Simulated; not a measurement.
Band offset of AlAs/InP (001) on Ge by the potential line-up, from a (001) superlattice of 6 double layers of AlAs and 6 of InP (both in the zinc blende type), in-plane lattice that of Ge; the last plane of InP is replaced by that of AlAs, so both interfaces are alike; the cell holds Al6As7In6P5. Offsets are the edge of InP less that of AlAs.

Values marked by level come from PBE (plane waves to 420 eV, PAW); HSE06 (plane waves to 420 eV, PAW). Geometries and values that name no level are of the first. No spin–orbit coupling; PBE gaps are too small against experiment. Its k-point mesh 6×6×1, Fermi–Dirac width 0.01 eV. HSE06 ran on meshes of its own (5×5×4, 5×5×3); its edges and gaps are taken over the mesh and over extra points off it, mostly where PBE has its edges.

```
quantity (eV)                                         AlAs    InP
---------------------------------------------------  -----  -----
valence edge over the bulk's mean potential (HSE06)  0.616  3.209
conduction edge over the same (HSE06)                2.675  4.460
```

In the superlattice the mean electrostatic potential energy in InP lies -2.337 eV against that in AlAs (PBE).

Work out the offsets and the type of alignment.

Valence: 3.209 − (0.616) + (-2.337) = +0.26 eV. Conduction: 4.460 − (2.675) + (-2.337) = -0.55 eV. The junction is type I (straddling).
